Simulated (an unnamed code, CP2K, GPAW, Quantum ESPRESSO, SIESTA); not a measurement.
**One structure in several programs: the (001) slab of NaCl (cut from a parent of space group no. 225; 8 atoms in the cell)**

Self-consistent single point.

```xyz
8
Lattice="3.8664 0.0000 0.0000 -3.8664 3.8664 0.0000 0.0000 0.0000 20.3822" Properties=species:S:1:pos:R:3 pbc="T T T"
Cl    -1.9332     1.9332     8.7941
Cl     0.0000     0.0000     6.0000
Cl    -1.9332     1.9332    14.3822
Cl     0.0000     0.0000    11.5882
Na     0.0000     0.0000     8.7941
Na    -1.9332     1.9332     6.0000
Na     0.0000     0.0000    14.3822
Na    -1.9332     1.9332    11.5882
```

Shared settings, as the unnamed code writes them: kpoints.mp_grid.grid = 6 6 1; scf.occupations.method = fermi_dirac; scf.occupations.width = 0.1 eV. Potentials and cutoffs stand in the table.

```tsv
code	model	largest force (eV/Å)	gap on the mesh (eV)	cutoff
unnamed code	PBEsol, PAW files made with PBE	0.172	5.040	420 eV
SIESTA	GGA PBEsol, numerical atomic orbitals DZP, PseudoDojo PBEsol standard norm-conserving potentials (rewritten from UPF to PSML)	0.168	5.247	grid 300 Ry
CP2K	PBEsol, GPW, DZVP-MOLOPT-SR-GTH basis, GTH-PBE potentials (GTH_POTENTIALS)	0.185	5.080	grid 950 Ry
GPAW	PBEsol, GPAW PAW datasets PBEsol (made by gpaw-setup)	0.178	5.045	800 eV
Quantum ESPRESSO	PBEsol, GBRV 1.5 ultrasoft (PBESOL) pseudopotentials	0.177	5.038	40 Ry
```

Size of the force on each atom (eV/Å): Sizes of forces hide their directions.

| code | Cl1 | Cl2 | Cl3 | Cl4 | Na5 | Na6 | Na7 | Na8 |
|---|---|---|---|---|---|---|---|---|
| unnamed code | 0.008 | 0.172 | 0.172 | 0.008 | 0.010 | 0.121 | 0.121 | 0.010 |
| SIESTA | 0.008 | 0.168 | 0.168 | 0.008 | 0.021 | 0.160 | 0.160 | 0.022 |
| CP2K | 0.009 | 0.173 | 0.174 | 0.009 | 0.185 | 0.010 | 0.010 | 0.184 |
| GPAW | 0.015 | 0.178 | 0.178 | 0.015 | 0.010 | 0.117 | 0.117 | 0.010 |
| Quantum ESPRESSO | 0.008 | 0.177 | 0.177 | 0.008 | 0.011 | 0.114 | 0.114 | 0.011 |

Gaps are read on the mesh.

On the unnamed code's run: spin polarisation is off, though cut faces can carry moments; a gap of a slab can lie between surface states.

The spread over the programs that give each value: largest force within 0.017 eV/Å; gap on the mesh within 0.209 eV.

SIESTA and CP2K use small atom-centred bases, whose incompleteness enters pressures, forces and empty levels differently from a plane-wave cutoff. In the gap, SIESTA (by 0.207) lies more than 0.12 eV from the median of the plane-wave programs. In the force vectors, CP2K (by 0.195) lies more than 0.08 eV/Å from the median of the plane-wave programs.

The starting cell comes from a database of computed structures (which also holds hypothetical and non-ambient phases and stackings), without a prior relaxation at this level. The slab is cut from that crystal, and its faces are unrelaxed. Its lattice was rescaled in the plane by a random factor within 2.5 % of one.

Keys are those of the unnamed code.
